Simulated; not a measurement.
The reference is PbTe in the rock salt structure (space group Fm-3m, No. 225).

```
CELL_PARAMETERS angstrom
      0.00000     3.28470     3.28470
      3.28470     0.00000     3.28470
      3.28470     3.28470     0.00000
ATOMIC_POSITIONS crystal
  Te 0.00000 0.00000 0.00000
  Pb 0.50000 0.50000 0.50000
```

The values are results of PBE, PAW, 420 eV (without spin-orbit coupling), earlier PAW set, not measurements.

Base values:

The band gap is 0.83 eV.

It is then changed as follows: cell and atoms relaxed at a pressure of 5 GPa.

Q: Predict the new band gap.

A: The band gap decreases by 0.22 eV to 0.61 eV.

With Pb and Te present, leaving out spin-orbit coupling can change the band edges. Load acts through the strain it causes; cell and atoms are relaxed under it. No phonon test of stability was made. Competing high-pressure phases were not computed.
